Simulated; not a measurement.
The starting structures come from a database of crystals and need not be the phases stable at ambient conditions.

By PBEsol, the system below comes out a metal.

Number of open channels of spin up (imposed ferromagnetic order) at the Fermi level over the two-dimensional zone of AlCo3 (Pm-3m, Cu3Au type, not sure to be the ambient phase, 4 atoms a cell, 11.4 Å³ an atom, -7 GPa at this level), current along the normal of (110), in fractions of the in-plane reciprocal vectors; no spin-orbit coupling.

Method: PBEsol (plane waves, PAW).

```
|00000255522200022255520000|
|00000255222222222225520000|
|00000202222222222222020000|
|00000002222222222222000000|
|00000000222222222220000000|
|55520000522222222250000255|
|55550055522222222255500555|
|55552555552222222555552555|
|55559555552222222555559555|
|55552555552222222555552555|
|55550055522222222255500555|
|55520000522222222250000255|
|00000000222222222220000000|
|00000002222222222222000000|
|00000202222222222222020000|
|00000255222222222225520000|
|00000255522200022255520000|
|00000555555000005555550000|
```
Scale: ten equal steps from 0 (start of '0') to 4 (end of '9'), in the order '0123456789'; x runs from -0.500 to 0.462, y from -0.500 (bottom) to 0.444 (top).

Q: The cell's area is 18.07 Å². Estimate the mean number of channels and the conductance per area of one spin.

A: Mean 0.94 channels, 34 % of the zone closed; G/A = 3.874 × 10⁻⁵ S × 0.94 / 18.07 Å² = 0.20 × 10¹⁵ S/m².
